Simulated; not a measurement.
Faces of monoclinic HfO2 in 1x1 cells, as slabs relaxed from ideal cuts; for each face the lowest of the symmetric, stoichiometric cuts and spin starts that were computed. The slabs keep the symmetry of their cuts; real faces may buckle, or reconstruct in larger cells. The (001) and (010) slabs are cut so that Hf is outermost before relaxation; cuts of these two faces that end in O may lie lower in energy. No spin-orbit coupling, no Hubbard U.

Level of theory: PBE (plane waves to 420 eV, PAW).

| face | cell area (Å²) | outermost plane spacing of the ideal cut (Å) | γ unrelaxed (J/m²) | γ relaxed (J/m²) | ionisation potential, top face (eV) |
|---|---|---|---|---|---|
| (001) (Hf outermost as cut, O after relaxation) | 26.90 | 0.30 | 3.55 | ___ | 4.65 |
| (010) | 27.23 | 0.67 | 3.61 | ___ | 3.55 |
| (10-1) | 35.36 | 0.61 | 1.89 | 1.32 | 6.67 |
| (100) | 27.90 | 1.06 | 2.11 | 1.59 | ___ |
| (101) (2 Hf–O bonds broke) | 41.88 | 0.23 | 2.35 | 1.47 | 6.10 |
| (11-1) | 44.63 | 0.38 | 1.45 | 1.01 | 6.88 |
| (110) | 38.99 | 0.05 | 1.91 | 1.30 | 5.99 |
| (111) | 49.96 | 0.23 | 1.50 | 1.19 | ___ |

Task: Fill in the missing entries.

Result: 
- (001) (Hf outermost as cut, O after relaxation), γ relaxed (J/m²): 2.14
- (010), γ relaxed (J/m²): 2.39
- (100), ionisation potential, top face (eV): 7.53
- (111), ionisation potential, top face (eV): 6.95
